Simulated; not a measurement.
Adsorption energy and surface dipole of Cl on the 1x1 (0001) surface of hcp Ru, one in a 2x1 cell, started at the site 'top Ru', worked from the runs' numbers; total energies count from the potentials' own zero.

All values below come from PBE (plane waves to 420 eV, PAW).

Model: 9-atom slab, 6.3 Å thick at the start under the adsorbate (thin: gaps and levels are the slab's own), 6x12x1 mesh, Fermi-Dirac 0.1 eV, dipole correction, 4 atoms held, the rest relaxed; symmetry of the start imposed; no spin, no spin-orbit, no U, no dispersion correction. At the end it is bonded to 3 Ru. The 2x1 cell sets the Cl atoms in close rows, only one Ru–Ru spacing apart, so their mutual repulsion weakens the adsorption energy against that of a lone Cl. In PBE it is, or lies within 0.03 eV of, the lowest of the starts that converged.

```tsv
quantity	value
slab with the adsorbate	-48106.289 eV
clean slab, same cell and mesh	-47025.264 eV
reference, ½ Cl2(g)	-1079.444 eV
area of the cell	12.83 Å²
change of the step from the bottom to the top vacuum level	0.019 eV
```

Question: What is the adsorption energy against this reference?

Answer: E(slab + adsorbate) − E(slab) − E(reference) = -1.58 eV, so in this state the adsorbate is more stable than in the reference, at a coverage of 7.80 a nm².
